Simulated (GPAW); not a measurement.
**A short convergence ladder for Na (Im-3m, 1 atom in the cell)**

```yaml
crystal:
  lattice:
    - [-2.14065, 2.14065, 2.14065]
    - [2.14065, -2.14065, 2.14065]
    - [2.14065, 2.14065, -2.14065]
  atoms:
    - { symbol: Na, position: [0.00000, 0.00000, 0.00000] }
```

Base method: PBE, GPAW PAW datasets PBE (gpaw-data 1.0.1) (plane waves; GPAW 25.7.0).

Base settings: mode = pw; ecut = 800 eV; xc = PBE; kpts = 8 8 8; mesh shift (steps) = 0 0 0; occupations.name = fermi-dirac; occupations.width = 0.1 eV; nbands = -5; convergence.density = 1e-05 e/electron; convergence.energy = 1e-05 eV/electron.

The count of work is k-points × plane waves × bands × iterations; it is no time. Core times come from one kind of shared machine, to one figure.

**The size of a vacancy's supercell**

On Na (Im-3m, 2 atoms in the cell), and larger cells.

Steps: 2 x 1 x 1 supercell, one Na atom taken out, nothing relaxed; 2 x 2 x 2 supercell, one Na atom taken out, nothing relaxed; then 3 x 2 x 2. The k-meshes are 4 x 8 x 8, 4 x 4 x 4 and 3 x 4 x 4. The first two match the base mesh exactly; the last is slightly denser along the tripled axis, so the small change from 8 to 12 atoms mixes cell size with k-mesh.

Only quantities that move along the ladder and can be compared are tabulated.

```tsv
atoms	unrelaxed vacancy energy (eV)	count of work / last	core time / last (rough)
2	0.288	0.10	0.07
8	0.394	0.17	0.1
12	0.417	1.0	1
```

Smallest size that holds the unrelaxed vacancy energy within 0.1 eV of the last step, with all finer ones: 8, at 0.17 of the last step's count of work and about 0.1 of the last step's time; the step before is off by 0.13 eV.

On the base run: the starting cell has typed, rounded lattice constants, without a prior relaxation at this level. Its lattice was rescaled by up to half a per cent.

Left out of this page: 2 runs of the series outside the window shown, repeating another row's setting, or not comparable.
